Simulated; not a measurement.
```
CELL_PARAMETERS angstrom
      6.43179     0.00043    -0.09348
      0.00060     6.43201     0.07286
     -1.15898     1.88264    24.29540
ATOMIC_POSITIONS crystal
  B  0.99348 0.97205 0.12538
  B  0.49652 0.97273 0.12413
  B  0.99321 0.47592 0.12516
  B  0.48999 0.46735 0.12504
  B  0.73492 0.27686 0.03236
  B  0.21912 0.23650 0.03238
  B  0.71312 0.73500 0.03351
  B  0.21972 0.74824 0.02819
  B  0.03705 0.90899 0.31268
  B  0.53713 0.90979 0.31218
  B  0.03750 0.40919 0.31216
  B  0.53715 0.40939 0.31171
  B  0.76554 0.19031 0.21831
  B  0.26458 0.19050 0.21846
  B  0.76437 0.69031 0.21858
  B  0.26636 0.69184 0.21854
  B  0.07923 0.84879 0.49255
  B  0.57977 0.84602 0.49890
  B  0.08052 0.34746 0.49992
  B  0.58246 0.34428 0.50569
  B  0.80306 0.12698 0.40586
  B  0.30595 0.13163 0.40562
  B  0.81195 0.62459 0.40540
  B  0.31573 0.62882 0.40578
  P  0.98664 0.23836 0.07964
  P  0.48568 0.23875 0.07529
  P  0.98084 0.74325 0.07581
  P  0.47566 0.73425 0.07864
  P  0.02643 0.17429 0.26546
  P  0.52627 0.17507 0.26504
  P  0.02606 0.67537 0.26535
  P  0.52613 0.67557 0.26540
  P  0.25592 0.95734 0.17116
  P  0.75527 0.95504 0.17156
  P  0.25271 0.45732 0.17191
  P  0.75305 0.45663 0.17131
  P  0.06581 0.11838 0.45222
  P  0.56486 0.11563 0.45469
  P  0.07410 0.60739 0.45187
  P  0.57717 0.60721 0.45466
  P  0.29969 0.89515 0.35950
  P  0.79673 0.89215 0.35947
  P  0.29985 0.39544 0.35882
  P  0.79675 0.39180 0.35876
  Pt 0.21192 0.48992 0.64659
  Pt 0.81178 0.69246 0.64728
  Pt 0.01277 0.10754 0.64631
  Pt 0.61366 0.30014 0.64762
  Pt 0.41387 0.91026 0.64686
  Pt 0.32509 0.25512 0.55765
  Pt 0.86384 0.40649 0.55774
  Pt 0.09478 0.82145 0.57247
  Pt 0.70735 0.01149 0.56408
  Pt 0.48108 0.64630 0.56497
  Pt 0.25102 0.44803 0.80351
  Pt 0.84902 0.64313 0.80308
  Pt 0.04336 0.05430 0.80437
  Pt 0.65258 0.24453 0.80644
  Pt 0.45272 0.84855 0.80382
  Pt 0.33083 0.17260 0.72653
  Pt 0.93100 0.37339 0.72615
  Pt 0.13169 0.77534 0.72479
  Pt 0.73105 0.97163 0.72616
  Pt 0.52961 0.57391 0.72574
  Pt 0.22512 0.49665 0.97663
  Pt 0.81460 0.54780 0.97494
  Pt 0.13423 0.02552 0.97415
  Pt 0.72315 0.16076 0.95692
  Pt 0.49499 0.81936 0.96396
  Pt 0.36561 0.12827 0.88334
  Pt 0.98242 0.33911 0.88520
  Pt 0.17010 0.73741 0.88012
  Pt 0.77963 0.88792 0.88454
  Pt 0.54735 0.51212 0.88540
```

The first 44 atoms are the substrate (BP-zb), the rest the film (Pt).

Calculation: PBE (plane waves to 420 eV, PAW). No spin–orbit coupling; the runs are not spin-polarised; PBE gaps are too small against experiment. Its k-point mesh 4×4×1, Fermi–Dirac width 0.05 eV.

**Question.** Describe the bonding at the interfaces and give the barriers.

**Answer.** A periodic stack without vacuum, fcc Pt (0 0 1) on zinc-blende BP (0 0 1) (film strained to the substrate, started from cuts of the bulks and a machine-learned relaxation; slabs B24P20 and Pt30, which can lie off the formulas): substrate slab B24P20, film Pt30, surface cells [[2, 0], [2, 2]] and [[-3, -1], [-1, -2]], film strained by +2.5 and +2.5 %, outermost planes B/B and Pt/Pt as cut, which need not be the usual terminations and can put a slab off its formula.
* **interface area**: 41.4 Å²
* **period**: 24.25 Å
* **heights between the nearest atoms of the two slabs at the two interfaces**: 1.26 and 1.25 Å
* **B–Pt contacts across the interfaces within 1.22 times the sum of covalent radii**: 18, mean 2.19 Å
* **P–Pt contacts across the interfaces within 1.22 times the sum of covalent radii**: 3, mean 2.81 Å
* **hole barrier (PBE, at the middle of a substrate layer that carries a field)**: 0.14 eV
* **electron barrier (PBE, at the middle of a substrate layer that carries a field)**: 1.11 eV
* **slope of the mean potential energy in the substrate**: -1.6 MV/cm × e
